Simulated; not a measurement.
cubic perovskite SrTiO3, (001) cell, strained to BaTiO3 -1.0% (untilted and non-polar, as the cell's symmetry holds it, where a distortion can lie lower; held in plane at the lattice of BaTiO3 strained by -1 %): strain +1.08 and +1.08 % in plane, -0.66 % along the normal after relaxing.

```yaml
crystal:
  lattice:
    - [3.97910, 0.00000, 0.00000]
    - [0.00000, 3.97910, 0.00000]
    - [0.00000, 0.00000, 3.91058]
  atoms:
    - { symbol: Sr, position: [0.00000, 0.00000, 0.00000] }
    - { symbol: O, position: [0.50000, 0.50000, 0.00000] }
    - { symbol: Ti, position: [0.50000, 0.50000, 0.50000] }
    - { symbol: O, position: [0.50000, 0.00000, 0.50000] }
    - { symbol: O, position: [0.00000, 0.50000, 0.50000] }
```

Levels used, each named beside its values: PBE (plane waves to 420 eV, PAW); r2SCAN (plane waves to 500 eV, PAW); PBE with spin-orbit coupling (plane waves to 420 eV, PAW); HSE06 (plane waves to 420 eV, PAW); HSE06 with spin-orbit coupling (plane waves to 420 eV, PAW). Geometries and values that name no level are of the first. Values not marked SOC have no spin–orbit coupling; the runs are not spin-polarised; PBE gaps are too small against experiment. Its k-point mesh 8×8×8, Fermi–Dirac width 0.01 eV. HSE06 ran on meshes of its own (5×5×5, 4×4×4); its edges and gaps are taken over the mesh and over extra points off it, mostly where PBE has its edges.

All levels ran on one geometry.

```json
[
 {"level": "PBE", "mesh": "8×8×8", "gap (eV)": "1.78", "valence edge over the mean potential (eV)": "5.71", "conduction edge (eV)": "7.50"},
 {"level": "r2SCAN", "mesh": "8×8×8", "gap (eV)": "2.15", "valence edge over the mean potential (eV)": "5.38", "conduction edge (eV)": "7.53"},
 {"level": "HSE06", "mesh": "5×5×5", "gap (eV)": "[?]", "valence edge over the mean potential (eV)": "[?]", "conduction edge (eV)": "[?]"},
 {"level": "PBE+SOC", "mesh": "8×8×8", "gap (eV)": "1.77", "valence edge over the mean potential (eV)": "5.72", "conduction edge (eV)": "7.49"},
 {"level": "HSE06+SOC", "mesh": "4×4×4", "gap (eV)": "[?]", "valence edge over the mean potential (eV)": "[?]", "conduction edge (eV)": "[?]"}
]
```

Question: Fill in the missing entries.

Answer: 
- HSE06, gap (eV): 3.22
- HSE06, valence edge over the mean potential (eV): 4.69
- HSE06, conduction edge (eV): 7.91
- HSE06+SOC, gap (eV): 3.19
- HSE06+SOC, valence edge over the mean potential (eV): 4.70
- HSE06+SOC, conduction edge (eV): 7.89
